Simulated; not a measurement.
MgO (Fm-3m), PBEsol, rigid bands: band gap 4.62 eV, N_c = 5.08e18 cm⁻³ and N_v = 3.07e20 cm⁻³ at 300 K, conductivity masses of 0.352 mₑ (electrons) and 2.30 mₑ (holes). Take k_BT = 0.02585 eV.

**Question.** What thermal injection velocity √(2k_BT/πm) limits a ballistic channel?

**Answer.** 9.07e6 cm/s for electrons and 3.55e6 cm/s for holes, a ratio of √(m_h/m_e) = 2.56, for dilute carriers.

**Question.** Find the intrinsic carrier density and the intrinsic Fermi level.

**Answer.** n_i = √(N_c N_v) exp(−E_g/2k_BT) ≈ 6e-20 cm⁻³. The level lies (k_BT/2) ln(N_v/N_c) = 53 meV from mid-gap (positive towards the conduction band). Each 0.1 eV added to the gap lowers n_i by a factor of 6.9.

**Question.** A film of it is 5 nm thick. Estimate the confinement energies in an infinite well.

**Answer.** ħ²π²/(2m t²) = 0.376 eV·nm²/(m/mₑ × t²) gives 42.7 meV for electrons and 6.54 meV for holes, so the gap would widen to about 4.67 eV. Finite barriers and nonparabolic bands lower this, and with several valleys or bands the heaviest mass along the normal sets the lowest level, not this average.

Rigid, parabolic bands with the computed gap, which PBEsol puts well below the measured one, so the real n_i is far lower; masses take one relaxation time for all states. Spin-orbit coupling is left out.
